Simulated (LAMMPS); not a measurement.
Simulation of a melt made from Ti (hcp), 1848 atoms, at 2720 K and 0 GPa, brought to that temperature within a few picoseconds.

Model: classical MD, pair style meam/spline, file Ti.meam.spline (LAMMPS).

Problem. Estimate the self-diffusion coefficient of Ti (not corrected for cell size; error set to 5 % at least), the most common Ti-Ti-Ti angle, the mean frequency of the velocity spectrum for this model.

Solution. self-diffusion coefficient of Ti (not corrected for cell size; error set to 5 % at least): (8.8 ± 0.4) × 10^-5 cm²/s; most common Ti-Ti-Ti angle: in the 3° bin centred on 52.5° (mean of all 95°); mean frequency of the velocity spectrum: 4.5 THz.
